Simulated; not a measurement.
Consider this model of molten germanium selenide (Ge$_{36}$Se$_{54}$). The frame is taken from the liquid, at a set temperature of 1300 K (mean kinetic temperature of the stretch 1338 K), run with the CHGNet potential and a short-range wall. The volume is set by the preparation, not predicted. It is a model cell: composition and starting density were chosen by hand, and all elements were melted together. Levels lie close to the Fermi energy in this frame, and no moments were tried. The stretch lasted under a few ps.

```xyz
90
Lattice="13.7963 0.0000 0.0000 0.0000 13.7963 0.0000 0.0000 0.0000 13.7963" Properties=species:S:1:pos:R:3 pbc="T T T"
Ge    13.0835     9.7191     6.1097
Ge     7.8490     1.0039     9.7253
Ge     6.7566     5.1837     9.7153
Ge    11.5833    13.3773     5.7010
Ge    13.6567     5.1332    10.2535
Ge    11.8595    11.5428     4.1601
Ge     2.7076     2.1556     5.0760
Ge    11.2350    10.5584    10.4037
Ge    13.1563     7.0206    12.4153
Ge     5.8528     1.6083    13.3853
Ge     4.1224     8.1213     2.1916
Ge     3.0394     5.0831     6.0151
Ge     9.9358    13.0085     9.8498
Ge     6.2685     9.4179    11.9885
Ge     7.3112     8.7968     7.2849
Ge     3.6412    13.1140     8.7379
Ge     1.1412     7.7939     8.3920
Ge     3.6298    11.4428     5.0593
Ge     7.6916     6.7045     5.3723
Ge     6.6461     0.2640     5.1692
Ge     3.6584    10.4527     7.4145
Ge     9.3928     0.2224     4.6763
Ge     0.7034     1.9223     9.2729
Ge    10.5753     2.9710    12.8005
Ge    10.0445     3.4449     2.5006
Ge    12.6886     0.7331    11.9208
Ge    13.5018     3.4387     3.2910
Ge    10.7164     8.0053     4.1358
Ge     8.6060     0.0606     0.1736
Ge     1.3689     7.5659     2.0207
Ge     8.0879     9.6609     3.8625
Ge    10.4228     7.0457    11.2259
Ge     6.9492    10.3020     0.6048
Ge     2.5251     4.7953    12.9983
Ge    13.2263    12.1564    13.7096
Ge     1.1555     1.0773     0.4502
Se     9.4712    12.0329     2.7812
Se     1.2691    11.2027     8.5856
Se     8.4487     2.2409    12.3448
Se    11.8112     7.7712     6.2314
Se     5.1343    10.7552     9.3202
Se     2.3871     9.0105     3.7658
Se     7.6491    12.8182    12.0131
Se     7.7624     5.5044    11.7970
Se    13.5112     1.8984     5.2348
Se     5.4918     7.2099     5.7485
Se    12.3239     1.1974     9.7788
Se     5.9694     7.7542     0.1058
Se     1.3114     0.3360    11.7269
Se    10.3658     9.8637     1.6966
Se     8.9993     4.0268     4.4491
Se    12.0188     2.9768     0.9398
Se     3.4004     6.9834     8.6926
Se    13.5996     4.2165     8.0918
Se     2.9550     8.6306     0.3099
Se     6.5119    13.4173     1.2482
Se    11.1330     4.4945    10.9323
Se     1.6673     5.3372     3.9910
Se     1.3013    12.3712     1.4109
Se    11.1191    13.1637     1.2117
Se     7.7172     2.2985     1.4301
Se     0.8508     5.6362     0.8163
Se     3.7634     2.7779     0.6052
Se     2.8152     8.0147    10.7050
Se    11.1998     7.0567    13.6962
Se     4.1290     6.0994    11.7036
Se    10.6730     9.6340    12.5229
Se     6.3251    11.2782     5.2868
Se     8.3582     3.2851     8.9618
Se     2.9122     1.6986     7.7589
Se     5.4745     2.9749     9.4173
Se     0.8633     7.3589     6.0704
Se    13.3539    11.7942    11.2922
Se     2.1411    13.2636     4.6519
Se     9.0911     7.2560     7.1513
Se     1.8370     2.4523     2.7343
Se     1.8833     4.1357    10.5316
Se     7.9593     9.5092    10.0480
Se     5.2222    11.3856    12.9341
Se    11.3351     4.2485     4.6869
Se     4.9967     0.4549     3.5638
Se     8.7617     7.7011     2.2723
Se     8.8581    13.7851     7.7157
Se    11.8314     8.0531     9.5399
Se    12.9925     9.4892     3.5790
Se     5.8123    13.1527     9.3679
Se     4.2987     5.8703     2.4399
Se    13.6287     0.2808     7.0165
Se     4.8286     2.9225     5.2998
Se     9.9505    10.4387     5.4190
```

Computed with PBE, scalar-relativistic without spin-orbit coupling, PAW (unnamed code default set, large-core Se) (plane waves to 420 eV). Sampling: the zone centre alone; Fermi-Dirac width 0.1 eV; no spin polarisation. One k-point is coarse where levels lie close to the Fermi energy, as here: forces can move by some tenths of an eV/Å on a denser mesh.

### Question
What static pressure (without the ions' kinetic part) does the frame have on this sampling and cutoff?

### Answer
1.90 GPa

### Question
Give the DFT forces beside those of the CHGNet potential, and the mean absolute difference of the components.

### Answer

```csv
atom,Fx,Fy,Fz,Fx CHGNet,Fy CHGNet,Fz CHGNet
Ge1,1.07,0.83,0.44,1.06,0.72,0.22
Ge2,-0.46,0.57,0.58,0.03,0.89,0.22
Ge3,-0.14,-0.14,-0.55,-0.20,-0.84,0.07
Ge4,0.39,0.94,1.16,0.69,0.52,0.55
Ge5,-1.49,1.37,0.00,-1.13,0.70,-0.06
Ge6,-0.51,-0.17,-0.76,-0.40,0.24,-0.54
Ge7,-1.58,-1.10,0.57,-1.03,-1.10,0.31
Ge8,0.31,-0.28,-0.08,-0.17,-0.34,-0.12
Ge9,1.32,0.31,-0.28,0.46,0.03,-0.25
Ge10,0.04,0.12,0.34,-0.69,0.13,0.34
Ge11,1.11,0.58,1.05,0.83,0.29,1.17
Ge12,0.26,-0.19,0.11,0.55,-0.46,-0.28
Ge13,0.11,-0.10,0.07,-0.16,0.00,0.08
Ge14,0.18,-0.71,-1.03,0.20,-0.28,-0.49
Ge15,-1.19,1.30,0.70,-0.86,0.34,0.53
Ge16,-2.58,0.19,-0.84,-2.54,-0.01,-0.89
Ge17,-0.63,0.40,0.67,-0.36,0.36,0.32
Ge18,0.57,-0.42,-0.36,-0.10,0.01,-0.10
Ge19,0.53,-1.10,-2.06,0.22,-0.62,-0.99
Ge20,0.29,-0.80,0.82,0.65,-0.65,0.38
Ge21,-1.19,-0.13,0.66,-1.24,0.41,0.53
Ge22,-0.41,0.31,-0.46,-0.60,0.07,-0.12
Ge23,1.61,1.14,-0.53,1.37,0.88,-0.80
Ge24,1.13,0.22,-0.81,0.97,0.57,-0.37
Ge25,-0.14,-0.45,-1.41,0.25,-0.45,-1.50
Ge26,0.21,-0.83,2.42,0.33,-0.88,2.71
Ge27,-0.04,0.88,-0.61,0.19,0.75,0.17
Ge28,0.18,0.71,-1.15,-0.35,0.68,-0.98
Ge29,1.29,0.56,-0.18,0.81,0.06,-0.22
Ge30,-0.16,1.29,-0.12,0.07,0.97,0.29
Ge31,-0.78,0.46,0.04,0.01,0.01,-0.24
Ge32,-1.57,-0.25,0.43,-0.28,-0.15,0.43
Ge33,0.18,-0.16,0.53,-0.42,-0.44,-0.01
Ge34,0.51,-1.01,-0.08,0.77,-0.41,-0.14
Ge35,-0.38,0.32,0.68,-0.10,-0.02,0.60
Ge36,0.18,-0.37,0.13,0.21,-0.81,-0.27
Se37,-0.14,0.43,0.66,0.18,0.22,0.06
Se38,0.71,-0.53,-0.52,1.58,-0.27,-0.80
Se39,-0.40,-0.09,-0.59,-0.27,0.05,-0.49
Se40,0.77,-1.91,2.25,-0.16,-1.27,0.79
Se41,0.15,-0.34,-0.23,-0.17,-0.35,-0.09
Se42,1.00,1.01,0.81,0.78,0.46,0.35
Se43,0.43,-0.73,-1.00,0.77,-0.03,-0.45
Se44,0.18,0.23,0.74,0.21,0.27,-0.16
Se45,-0.60,0.04,0.05,-0.19,-0.50,0.27
Se46,-0.72,0.36,0.52,-0.37,0.41,0.56
Se47,-2.47,-0.02,-2.05,-2.31,0.11,-2.35
Se48,0.79,0.75,0.02,0.86,0.92,-0.42
Se49,0.75,0.52,0.19,0.66,0.59,0.33
Se50,-0.84,-1.27,-0.75,-0.58,-0.42,0.28
Se51,-2.16,0.47,1.89,-1.75,0.45,1.61
Se52,1.05,-0.10,0.38,0.27,-0.13,-0.25
Se53,0.30,0.15,-1.05,0.46,-0.35,-0.64
Se54,0.05,-0.51,-0.63,0.07,-0.33,-0.19
Se55,-1.75,0.56,-1.03,-1.02,0.56,-1.08
Se56,-1.50,-0.42,0.70,-0.60,-0.28,0.30
Se57,-0.02,-0.24,0.00,-0.14,-0.12,-0.02
Se58,0.12,-0.19,0.08,-0.09,0.03,0.16
Se59,-0.17,0.59,-0.34,-0.43,0.56,-0.69
Se60,0.37,-0.07,-0.96,-0.07,0.32,-0.30
Se61,0.01,0.53,0.83,0.05,0.36,0.31
Se62,-0.69,-1.18,-1.38,-0.87,-1.07,-1.07
Se63,-0.29,0.16,-0.52,0.37,0.08,-0.90
Se64,0.62,-0.32,1.32,-0.04,0.13,0.68
Se65,-0.14,-0.47,0.42,-0.20,-0.53,0.10
Se66,0.20,0.59,0.48,-0.17,0.06,0.34
Se67,-0.41,0.26,0.13,-0.25,0.35,-0.11
Se68,-0.60,0.86,0.04,-0.14,0.67,0.09
Se69,-0.69,0.66,-0.50,-0.13,0.22,-0.26
Se70,0.14,-0.15,0.42,0.00,-0.43,0.56
Se71,0.78,-0.14,-0.20,0.78,0.51,0.16
Se72,-0.55,0.31,-0.73,0.29,0.12,0.04
Se73,-0.25,-0.54,-0.82,-0.08,-0.25,0.04
Se74,0.22,0.40,0.06,0.23,-0.23,0.08
Se75,0.94,-0.79,1.14,0.23,-0.49,0.90
Se76,0.62,-0.60,-0.79,0.21,-0.34,-0.10
Se77,1.08,-1.37,0.98,1.24,-0.83,0.67
Se78,-0.37,-0.19,0.26,-0.51,-0.20,0.08
Se79,-0.25,-0.36,0.19,-0.03,-0.50,-0.06
Se80,0.53,0.38,0.07,0.47,0.36,0.28
Se81,0.22,0.03,-1.15,-0.54,-0.06,-0.25
Se82,0.19,0.57,-0.28,0.24,0.47,0.45
Se83,0.75,-0.62,-0.26,0.42,-0.41,-0.17
Se84,0.63,0.58,0.04,0.20,0.42,0.39
Se85,0.32,-0.58,-0.83,0.18,-0.15,-0.31
Se86,1.54,0.37,0.59,1.09,-0.21,0.17
Se87,0.27,-0.76,0.14,0.13,-0.58,0.18
Se88,0.08,-0.96,0.47,-0.46,-0.55,-0.19
Se89,0.87,0.82,0.09,0.74,1.54,0.29
Se90,0.10,-0.47,0.55,-0.16,-0.51,0.25
```
(forces in eV/Å)
Mean absolute difference 0.322 eV/Å against an r.m.s. DFT component of 0.77 eV/Å.
